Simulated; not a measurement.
Response to strain in NiBi

Consider NiBi in the NiAs type structure (space group P6_3/mmc, No. 194; a = 4.1087 Å, c = 5.1643 Å; not spin-polarised; a cell from a computed database, its experimental status unchecked; relaxed with 0.1 eV smearing). Axes: x lies along a and z along c of the hexagonal cell.

Strains are applied to the cell and any free atomic positions relax; under stress the whole cell relaxes.

Calculations: Kohn–Sham DFT with the PBEsol functional, run with PAW and 420 eV plane waves, without spin-orbit coupling.

Notes on the quantities. energy relative to the base: free energy F.

```csv
variant,energy relative to the base,shortest interatomic distance
base,0 meV/atom,2.582 Å
isotropic strain +1.08 %,+6.3 meV/atom,2.610 Å
isotropic strain +1.83 %,+18 meV/atom,2.629 Å
uniaxial strain ε_xx = +1.09 %,+1.1 meV/atom,2.582 Å
uniaxial strain ε_yy = −5.29 %,+28 meV/atom,2.582 Å
uniaxial strain ε_yy = −0.80 %,+0.6 meV/atom,2.582 Å
"uniaxial stress, 2 GPa compression along z",+2.2 meV/atom,2.534 Å
```

Stability under load was not tested beyond the relaxation. Starting moments died away, wholly or in part, for the base; another magnetic solution may exist. The final runs are not spin-polarised.
